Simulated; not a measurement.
**Lu, response to strain**

The parent structure is Lu in the hcp (Mg type) structure (space group P6_3/mmc, No. 194; a = 3.5061 Å, c = 5.4821 Å; relaxed with 0.1 eV smearing). Axes: x lies along a and z along c of the hexagonal cell.

Strains are applied to the cell and any free atomic positions relax; under biaxial strain the out-of-plane vector relaxes too.

All numbers come from plane-wave PAW DFT at the PBE level (unnamed code 420 eV), without spin-orbit coupling, earlier PAW set.

```csv
"biaxial strain, plane normal [001], relaxed out of plane (%)",out-of-plane strain (%)
-4.15,2.31
-3.2,1.70
-3.15,1.67
-1.14,?
-0.43,0.21
-0.36,0.18
0,0.00
```

Fit ε⊥ = −νε + γε² (strains in %) to the rows shown and predict the withheld row.

Least squares on the printed values gives ν = 0.46 (the biaxial Poisson response) and γ = 0.024 (largest residual 0.01 %); this predicts 0.55 %, and the run gives 0.57 %. The difference is not significant: at −1.14, −0.43 and −0.36 % the relaxation stopped with c still at its starting guess (an expansion of half the in-plane compression), so these three values are only as precise as the relaxation's stopping threshold.

Stability against distortions was not tested.
